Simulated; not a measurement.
**ZnO, element substitutions**

The reference is ZnO in the wurtzite structure (space group P6_3mc, No. 186).

```cif
data_O2Zn2
_chemical_formula_sum 'Zn2 O2'
_space_group_name_H-M_alt 'P 1'
_space_group_IT_number 1
_cell_length_a 3.23084
_cell_length_b 3.23084
_cell_length_c 5.21584
_cell_angle_alpha 90.000
_cell_angle_beta 90.000
_cell_angle_gamma 120.000
loop_
_space_group_symop_operation_xyz
  'x, y, z'
loop_
_atom_site_label
_atom_site_type_symbol
_atom_site_fract_x
_atom_site_fract_y
_atom_site_fract_z
_atom_site_occupancy
Zn1 Zn 0.66667 0.33333 0.00206 1
Zn2 Zn 0.33333 0.66667 0.50206 1
O1 O 0.66667 0.33333 0.62314 1
O2 O 0.33333 0.66667 0.12314 1
```

Each row replaces one element on all its sites; cell and atoms are relaxed.

Levels (PAW, earlier PAW set): PBEsol (420 eV, no SOC); r2SCAN (500 eV, spin-orbit coupling left out); PBEsol+SOC (420 eV, with spin-orbit coupling).

Band gaps by level, all at the geometries relaxed with PBEsol:

```tsv
case	PBEsol	r2SCAN	PBEsol+SOC
base	0.70 eV	1.23 eV	0.68 eV
Zn → Ga	zero	zero	zero
O → C	zero	zero	zero
```

Single points use the geometry relaxed with PBEsol. Differences between runs with and without spin-orbit coupling are approximate. No phonon test of stability was made. As relaxed here, GaO and ZnC are hypothetical phases, not in the database extracts checked. The runs without spin-orbit coupling are not spin-polarised. ZnC (to P6_3/mmc) changed shape or symmetry markedly on relaxing and may have left the parent's structure type.
